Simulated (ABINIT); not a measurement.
# Short convergence ladders for AlSb (R3m, 2 atoms in the cell)

```yaml
crystal:
  lattice:
    - [0.00000, 3.06079, 3.06079]
    - [3.06079, 0.00000, 3.06079]
    - [3.06079, 3.06079, 0.00000]
  atoms:
    - { symbol: Al, position: [0.00472, 0.00472, 0.00472] }
    - { symbol: Sb, position: [0.25000, 0.25000, 0.25000] }
```

Base method: PBE, PAW (JTH v2.0 PBE PAW) (plane waves; ABINIT 10.0.3).

Base settings: pseudos = [Al.GGA_PBE-JTH.xml, Sb.GGA_PBE-JTH.xml]; ecut = 42 Ry; pawecutdg = 84 Ry; pawxcdev = 0; occopt = 3; tsmear = 0.00036749 Ha; ngkpt = 3 3 3; nshiftk = 1; shiftk = 0 0 0; potentials = JTH v2.0 PBE PAW.

The count of work is k-points × plane waves × bands × iterations; it is no time. Core times come from one kind of shared machine, to one figure; runs under 30 s give none.

**The cutoff for other potential files**

Level: DFT, PBE, plane waves, PAW (JTH v2.0 PBE PAW, sp files where given).

In this ladder: pseudos = [Al.GGA_PBE-JTH.xml, Sb.GGA_PBE-JTH_sp.xml]; nband = 9; potentials = JTH v2.0 PBE PAW, sp files where given. Moved along: pawecutdg.

The second cell is the first with its lattice scaled by 0.98.

The mesh stays at the base's, so the ladder's end is converged at best in this setting alone.

Only quantities that move along the ladder and can be compared are tabulated; the gap is left out on so coarse a mesh.

```tsv
ecut	free energy less the last step's (meV/atom)	energy of the compressed cell less the first (meV/atom)	count of work / last
19 Ry	14.13	67.45	0.10
24 Ry	6.68	67.34	0.14
30 Ry	2.49	66.79	0.22
36 Ry	1.07	66.50	0.28
42 Ry	0.61	66.39	0.36
50 Ry	0.29	66.38	0.46
64 Ry	0.09	66.35	0.67
84 Ry	0.00	66.35	1.0
```

Coarsest ecut that holds the energy of the compressed cell less the first within 0.5 meV/atom of the last step, with all finer ones: 30 Ry, at 0.22 of the last step's count of work; the step before is off by 0.98 meV/atom.

Coarsest ecut that holds the free energy within 0.5 meV/atom of the last step, with all finer ones: 50 Ry; the step before is off by 0.61 meV/atom.

The energy difference between the two cells stays within 1 meV/atom of the last step's from 24 Ry on, the total only from 42 Ry on: much of the error is common to both cells and cancels.

Two neighbours can agree and both be off: 19 Ry and 24 Ry differ by 0.12 meV/atom in the energy of the compressed cell less the first, yet lie about 0.98 meV/atom from the last step.

**The cutoff for other potential files**

Level: DFT, PBE, plane waves, norm-conserving pseudopotentials (PseudoDojo nc-sr-05 PBE standard).

In this ladder: pseudos = [Al.upf, Sb.upf]; pawecutdg = default; pawxcdev = default; potentials = PseudoDojo nc-sr-05 PBE standard.

The second cell is the first with its lattice scaled by 0.98.

The mesh stays at the base's, so the ladder's end is converged at best in this setting alone.

Only quantities that move along the ladder and can be compared are tabulated; the gap is left out on so coarse a mesh.

| ecut | free energy less the last step's (meV/atom) | energy of the compressed cell less the first (meV/atom) | pressure (GPa) | largest difference of a force vector from the last step's (eV/Å) | count of work / last | core time / last (rough) |
|---|---|---|---|---|---|---|
| 36 Ry | 19124.61 | 304.01 | -339.89 | 0.027 | 0.099 | – |
| 44 Ry | 5949.13 | 45.14 | -153.50 | 0.009 | 0.13 | – |
| 56 Ry | 625.77 | 70.78 | -24.05 | 0.000 | 0.19 | – |
| 68 Ry | 34.56 | 59.63 | 1.26 | 0.000 | 0.26 | – |
| 80 Ry | 0.87 | 61.56 | 3.69 | 0.000 | 0.33 | – |
| 96 Ry | 0.39 | 61.56 | 3.74 | 0.000 | 0.46 | 0.7 |
| 120 Ry | 0.20 | 61.54 | 3.74 | 0.000 | 0.65 | 0.6 |
| 160 Ry | 0.00 | 61.52 | 3.74 | 0.000 | 1.0 | 1 |

Coarsest ecut that holds the free energy within 5 meV/atom of the last step, with all finer ones: 80 Ry, at 0.33 of the last step's count of work; the step before is off by 35 meV/atom.

Coarsest ecut that holds the energy of the compressed cell less the first within 1 meV/atom of the last step, with all finer ones: 80 Ry, at 0.33 of the last step's count of work; the step before is off by 1.9 meV/atom.

Coarsest ecut that holds the pressure within 1 GPa of the last step, with all finer ones: 80 Ry, at 0.33 of the last step's count of work; the step before is off by 2.5 GPa.

At the lowest cutoff the pressure lies 344 GPa under the last step's, the usual sign of Pulay stress in an incomplete plane-wave basis.

**The relaxed cell against the cutoff**

On AlSb (F-43m, 2 atoms in the cell): atoms on their sites.

In this ladder: ionmov = 2; ntime = 40; tolmxf = 0.0002 Ha/bohr; optcell = 2; dilatmx = 1.08; ecutsm = 0.5 Ha. Moved along: pawecutdg.

The mesh stays at the base's, so the ladder's end is converged at best in this setting alone.

Only quantities that move along the ladder and can be compared are tabulated; the gap is left out on so coarse a mesh.

| ecut | relaxed volume (Å³/atom) | relaxation steps | core time / last (rough) |
|---|---|---|---|
| 20 Ry | 30.540 | 4 | 0.4 |
| 26 Ry | 30.638 | 4 | 0.4 |
| 30 Ry | 30.628 | 4 | 0.4 |
| 36 Ry | 30.612 | 4 | 0.6 |
| 42 Ry | 30.616 | 4 | 0.5 |
| 50 Ry | 30.617 | 4 | 0.6 |
| 64 Ry | 30.614 | 4 | 0.8 |
| 84 Ry | 30.618 | 4 | 1 |

Coarsest ecut that holds the relaxed volume within 0.031 Å³/atom of the last step, with all finer ones: 26 Ry, at about 0.4 of the last step's time; the step before is off by 0.078 Å³/atom.

At the lowest cutoff the cell relaxes to a volume 0.3 % smaller than at the highest.

On the base run: the starting cell has typed, rounded lattice constants, without a prior relaxation at this level. Its lattice was rescaled by up to half a per cent. One atom was moved a little off its site on purpose.
